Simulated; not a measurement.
The starting structures come from a database of crystals and need not be the phases stable at ambient conditions.

 Where the default PAW files enter, the runs use the earlier of the program's two default sets.

## Evanescent states of KTlO$_{2}$ (R-3m, not sure to be the ambient phase, 4 atoms a cell, 15.8 Å³ an atom) along the normal of (101)

Method: r2SCAN (plane waves, PAW).

No gap correction and no spin-orbit coupling; mid-gap values are interpolated between computed energies.

Energies count from the valence-band top; κ is the least over a 10×6 mesh across the current.

| E (eV) | κ (1/Å) | where |
|---|---|---|
| 0.04 | 0.069 | off Γ |
| 0.12 | 0.118 | off Γ |
| 0.20 | 0.149 | off Γ |
| 0.28 | 0.174 | off Γ |
| 0.36 | ? | off Γ |
| 0.44 | ? | off Γ |
| 0.52 | ? | off Γ |
| 0.60 | ? | Γ |
| 0.68 | ? | Γ |
| 0.76 | ? | Γ |
| 0.84 | ? | Γ |
| 0.92 | ? | Γ |
| 1.00 | 0.142 | Γ |
| 1.08 | 0.123 | Γ |
| 1.16 | 0.098 | Γ |
| 1.24 | 0.062 | Γ |

Question: Fill in the missing entries.

Answer: 
- 0.36, κ (1/Å): 0.194
- 0.44, κ (1/Å): 0.212
- 0.52, κ (1/Å): 0.228
- 0.60, κ (1/Å): 0.212
- 0.68, κ (1/Å): 0.198
- 0.76, κ (1/Å): 0.186
- 0.84, κ (1/Å): 0.173
- 0.92, κ (1/Å): 0.159
